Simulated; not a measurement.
System: spinel HgCr2O4. Method: r²SCAN (plane waves, PAW).

Settings: plane-wave cutoff 560 eV, 8×8×8 k mesh, Fermi–Dirac smearing 0.01 eV, spin-polarised with parallel moments, scalar-relativistic PAW data made under PBE.

Cell (relaxed at this level):

```cif
data_Cr4Hg2O8
_chemical_formula_sum 'Cr4 Hg2 O8'
_space_group_name_H-M_alt 'P 1'
_space_group_IT_number 1
_cell_length_a 6.14315
_cell_length_b 6.14315
_cell_length_c 6.14315
_cell_angle_alpha 60.000
_cell_angle_beta 60.000
_cell_angle_gamma 60.000
loop_
_space_group_symop_operation_xyz
  'x, y, z'
loop_
_atom_site_label
_atom_site_type_symbol
_atom_site_fract_x
_atom_site_fract_y
_atom_site_fract_z
_atom_site_occupancy
Cr1 Cr 0.62500 0.12500 0.62500 1
Cr2 Cr 0.12500 0.62500 0.62500 1
Cr3 Cr 0.62500 0.62500 0.12500 1
Cr4 Cr 0.62500 0.62500 0.62500 1
Hg1 Hg 0.00000 0.00000 0.00000 1
Hg2 Hg 0.25000 0.25000 0.25000 1
O1 O 0.39590 0.81229 0.39590 1
O2 O 0.43771 0.85410 0.85410 1
O3 O 0.39590 0.39590 0.81229 1
O4 O 0.85410 0.43771 0.85410 1
O5 O 0.39590 0.39590 0.39590 1
O6 O 0.85410 0.85410 0.85410 1
O7 O 0.81229 0.39590 0.39590 1
O8 O 0.85410 0.85410 0.43771 1
```
Starting moments (μB, in the order of the record's atoms Cr Cr Cr Cr Hg Hg O O O O O O O O): 3.0 3.0 3.0 3.0 0.0 0.0 0.0 0.0 0.0 0.0 0.0 0.0 0.0 0.0.

Question: What does this level give for the band gap and smallest direct gap on the k points sampled?

Answer: 
* **band gap**: 0.76 eV
* **smallest direct gap on the k points sampled**: 1.18 eV

Note: the magnetic order was assumed, not searched for or taken from measurement; without U or exact exchange, gaps and moments of open d shells tend to come out too small.

Spin–orbit coupling is not included.

Computed values are for the static lattice.

Computing time: around 16 core-minutes (rough).
